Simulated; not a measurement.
# AgInTe2: energy against strain

AgInTe2 (chalcopyrite, I-42d, 35.056 Å³/atom and stress up to 0.01 GPa in the relaxed cell, c along z) under an equal strain ε in the (001) plane with the normal axis free, as in a coherent film. PBE in a plane-wave DFT program (PAW, default set), 420 eV, 7×7×7 Γ-centred mesh, Fermi-Dirac smearing 0.05 eV; ions are relaxed, or left where forces stay under 0.02 eV/Å, within the symmetry of each cell. Against the start cell, which lies near the measured one, the relaxed cell differs by 6.2 % in volume and 2.9 % in c; the values below rest on it.

Here s stands for strain and y for E less E0.

```
strain (%)  E less E0 (meV/atom)
----------  --------------------
-3.00                          ?
-1.50                       1.90
-0.75                       0.47
0.00                        0.00
0.75                        0.45
1.50                        1.79
```

Taking a parabola for y over the 5 complete rows: Least squares gives y = -0.001 - 0.0320·s + 0.8203·s². Residuals (row less fit): 0.007, -0.014, 0.001, 0.014, -0.007; standard error 0.016 (degrees of freedom: 2). The quadratic coefficient over the volume, 0.8203 meV × 10⁴ × 0.1602 / 35.056 Å³, is the biaxial elastic modulus of this plane = 37.5 ± 0.3 GPa (± standard error of the fit, which holds the terms cut off).

Estimate the missing y (s = -3.00); what did the run itself give?

y = -0.001 - 0.0320 × (-3.00) + 0.8203 × (-3.00)² = 7.478 meV/atom. The calculation gives 7.82 meV/atom, 0.342 meV/atom above the prediction (4.4 % of the range of y in the table). The row lies outside the fitted rows, so this is an extrapolation. From the scatter of the fitted rows alone, a prediction at this place has a standard error of 0.064 meV/atom, so the miss is 5.3 times that.

A polynomial of degree 3 through the 8 other runs of the series gives 7.82 there, so most of the miss is curvature that the fit leaves out. This level leaves no gap over 0.05 eV at strain -3.00, 0.75, 1.50 %. The start is a measured cell from the literature; how it stands against other phases or cation orders wasn't checked. Spin-orbit coupling is left out, which can shift these values for the heavy elements here. Rows are the converged runs of the series near zero and its far end; series whose fitted rows scatter by over a few per cent of the range, as at a crossing or softening among them, aren't shown in this form, nor equations of state whose B0' disagrees with the runs' pressures. Most that stay on the fit to the last digits aren't either.
